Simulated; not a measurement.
Defect migration in TiO2 (Pbca): O vacancy, charge state +2. Level of theory: PBE, PAW (plane waves to 420 eV).

Cell of 96 host sites held at the relaxed PBE lattice; the Γ point alone; Fermi-Dirac width 0.01 eV, spin-restricted; finite-size errors left in. Energies are static. The charge state is imposed; whether it is stable for some Fermi level was not computed. Forms of the defect that were not tried may lie lower. The start lies 0.45 eV above the lowest site run (PBE).

Barriers: single points on a 2×2×2 k-point mesh shifted by half a step at the bands' geometries.

The step: one O atom jumps into the vacancy from a nearby O site; the atom moves 2.54 Å along (-0.01, 0.04, -0.46) of the unit cell; the moving atom starts with neighbours O at 2.51; 2 Ti at 1.97, Ti at 2.01 Å and ends with 2 Ti at 1.91, Ti at 2.20 Å.

Question: What migration barrier of this step does PBE, PAW give?

Answer: 0.77 eV, the same both ways. At the saddle the moving atom has neighbours Ti at 1.85, Ti at 2.19, Ti at 2.24 Å. The saddle point's order was not checked.
